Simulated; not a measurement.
Electronic density of states of amorphous silicon nitride (Si36N48), density 2.82 g/cm³, on a 2×2×2 Γ-centred mesh with a Gaussian width of 0.1 eV; energies count from the Fermi level, whose place inside the gap is arbitrary. Cell and mesh are small, so fine structure isn't converged. These are PBE, scalar-relativistic without spin-orbit coupling (plane waves to 420 eV, PAW) values and carry that method's errors. Sampling: a 2×2×2 Γ-centred mesh; Fermi-Dirac width 0.02 eV; no spin polarisation. At PBE the levels at the filled edge of the gap are localised (band-tail or defect states).

The cell was made by melting and quenching with the CHGNet potential and then relaxed with DFT. N atoms were pushed apart under 1.9 Å during the dynamics, to hinder bonds among them. It is the lowest in DFT energy of 2 quenches. It is a model cell: composition and starting density were chosen by hand, and all elements were melted together. No dispersion term was used. Its density started from a set value of 2.72 and ended at 2.82 g/cm³. Cooling (nominally 150 K/ps over its main leg) ran many orders faster than in experiment, which tends to leave more defects and strain. Values belong to this one cell and scatter from quench to quench. The volume was free in the relaxation, at fixed shape. Stress components on the final sampling reach 6.8 GPa.

```
E - EF (eV)  states/(eV atom)
-----------  ----------------
-12.00                   0.00
-11.90                   0.00
-11.80                   0.00
-11.70                   0.00
-11.60                   0.00
-11.50                   0.00
-11.40                   0.00
-11.30                   0.02
-11.20                   0.07
-11.10                   0.11
-11.00                   0.09
-10.90                   0.14
-10.80                   0.19
-10.70                   0.23
-10.60                   0.23
-10.50                   0.21
-10.40                   0.24
-10.30                   0.26
-10.20                   0.26
-10.10                   0.26
-10.00                   0.26
-9.90                    0.25
-9.80                    0.25
-9.70                    0.23
-9.60                    0.22
-9.50                    0.24
-9.40                    0.23
-9.30                    0.22
-9.20                    0.25
-9.10                    0.23
-9.00                    0.24
-8.90                    0.25
-8.80                    0.23
-8.70                    0.22
-8.60                    0.25
-8.50                    0.25
-8.40                    0.25
-8.30                    0.24
-8.20                    0.26
-8.10                    0.29
-8.00                    0.33
-7.90                    0.32
-7.80                    0.33
-7.70                    0.37
-7.60                    0.34
-7.50                    0.33
-7.40                    0.34
-7.30                    0.34
-7.20                    0.41
-7.10                    0.45
-7.00                    0.41
-6.90                    0.44
-6.80                    0.41
-6.70                    0.39
-6.60                    0.47
-6.50                    0.43
-6.40                    0.41
-6.30                    0.43
-6.20                    0.43
-6.10                    0.46
-6.00                    0.47
-5.90                    0.49
-5.80                    0.45
-5.70                    0.44
-5.60                    0.45
-5.50                    0.45
-5.40                    0.45
-5.30                    0.47
-5.20                    0.44
-5.10                    0.46
-5.00                    0.49
-4.90                    0.44
-4.80                    0.47
-4.70                    0.44
-4.60                    0.43
-4.50                    0.43
-4.40                    0.40
-4.30                    0.36
-4.20                    0.37
-4.10                    0.41
-4.00                    0.41
-3.90                    0.43
-3.80                    0.43
-3.70                    0.45
-3.60                    0.45
-3.50                    0.42
-3.40                    0.40
-3.30                    0.42
-3.20                    0.41
-3.10                    0.39
-3.00                    0.46
-2.90                    0.48
-2.80                    0.48
-2.70                    0.48
-2.60                    0.45
-2.50                    0.49
-2.40                    0.48
-2.30                    0.43
-2.20                    0.37
-2.10                    0.33
-2.00                    0.32
-1.90                    0.29
-1.80                    0.26
-1.70                    0.24
-1.60                    0.22
-1.50                    0.21
-1.40                    0.18
-1.30                    0.06
-1.20                    0.00
-1.10                    0.00
-1.00                    0.00
-0.90                    0.00
-0.80                    0.00
-0.70                    0.00
-0.60                    0.00
-0.50                    0.00
-0.40                    0.00
-0.30                    0.00
-0.20                    0.00
-0.10                    0.00
0.00                     0.00
0.10                     0.00
0.20                     0.00
0.30                     0.00
0.40                     0.00
0.50                     0.00
0.60                     0.00
0.70                     0.00
0.80                     0.00
0.90                     0.00
1.00                     0.00
1.10                     0.00
1.20                     0.00
1.30                     0.01
1.40                     0.01
1.50                     0.02
1.60                     0.07
1.70                     0.11
1.80                     0.14
1.90                     0.16
2.00                     0.15
2.10                     0.13
2.20                     0.14
2.30                     0.16
2.40                     0.13
2.50                     0.16
2.60                     0.26
2.70                     0.29
2.80                     0.26
2.90                     0.27
3.00                     0.24
3.10                     0.23
3.20                     0.28
3.30                     0.25
3.40                     0.30
3.50                     0.35
3.60                     0.32
3.70                     0.34
3.80                     0.34
3.90                     0.32
4.00                     0.29
4.10                     0.30
4.20                     0.36
4.30                     0.41
```

The level gap on this mesh is 2.72 eV; the broadening fills part of it in the curve.
